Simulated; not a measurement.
Consider Ir in the fcc (Cu type) structure (space group Fm-3m, No. 225; a = 3.8713 Å; relaxed with 0.1 eV smearing). Axes: x, y, z lie along the cube axes.

Computed with PBE (plane waves to 420 eV, PAW, spin-orbit coupling left out), earlier PAW set.

A first run, uniaxial strain ε_xx = −1.88 %, gives secant values C11 ≈ 620 GPa and C12 ≈ 250 GPa from its stress. A second run applies uniaxial stress, 8 GPa tension along x.

What does linear elasticity predict for Young's modulus in the second run, and what does the run give?

Linear elasticity: (C11 − C12)(C11 + 2 C12)/(C11 + C12) = 480 GPa. The run gives 440 GPa; any difference comes from nonlinear terms at these strains and numerical noise.

Stability under load was not tested beyond the relaxation. All final runs are without spin polarisation.

The program is a first-principles code.
